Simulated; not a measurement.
The reference is TiAl (space group P4/mmm, No. 123; a = 2.824 Å, c = 4.075 Å; relaxed with 0.1 eV smearing). Axes: x, y, z lie along a, b, c of the conventional cell.

Method: PBE, no SOC.

Strains are applied to the cell and any free atomic positions relax.

One change was made to it. Results:

| quantity | base | after |
|---|---|---|
| energy relative to the base (free energy F) | 0 meV/atom | +2.3 meV/atom |
| shortest interatomic distance | 2.824 Å | 2.782 Å |

**Question.** What was done to the base?
A. uniaxial strain ε_xx = −1.00 %
B. uniaxial strain ε_xx = +0.50 %
C. uniaxial strain ε_xx = −0.50 %
D. uniaxial strain ε_xx = +2.50 %
E. uniaxial strain ε_xx = −1.50 %

**Answer.** E, uniaxial strain ε_xx = −1.50 %. For comparison, the energy relative to the base in the other runs: uniaxial strain ε_xx = −1.00 % gives +1.0 meV/atom; uniaxial strain ε_xx = +2.50 % gives +5.9 meV/atom; uniaxial strain ε_xx = −0.50 % gives +0.3 meV/atom; uniaxial strain ε_xx = +0.50 % gives +0.3 meV/atom.

No phonon test of stability was made. All final runs are without spin polarisation.
